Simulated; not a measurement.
The starting structures come from a database of crystals and need not be the phases stable at ambient conditions.

The decay constant κ of evanescent states in the gap governs leakage through a thin film.

Data:

```
GeSi
1.0
    3.82636     0.00000     0.00000
   -1.91318     3.31373     0.00000
    0.00000     0.00000     6.45078
Si Ge
2 2
Direct
  0.66667   0.33333   0.87461
  0.33333   0.66667   0.37461
  0.66667   0.33333   0.50039
  0.33333   0.66667   0.00039
```

Space group of this cell: P6_3mc, wurtzite. The cell is strained (lengths across the current scaled by 0.98, ions clamped); by r2SCAN its mean pressure is 3.8 GPa.

Transport runs along the normal of the first two printed cell vectors, the (001) (indices of the unstrained crystal) plane of the conventional cell.

The gap is the functional's own. No spin-orbit coupling. Mid-gap values are interpolated on the energy grid.

Estimate the band gap and the smallest decay constant κ at mid-gap that r2SCAN run with an electronic-structure code returns for this system.

Gap 0.68 eV on a 12×12×6 mesh; κ = 0.087 1/Å, at the zone centre.
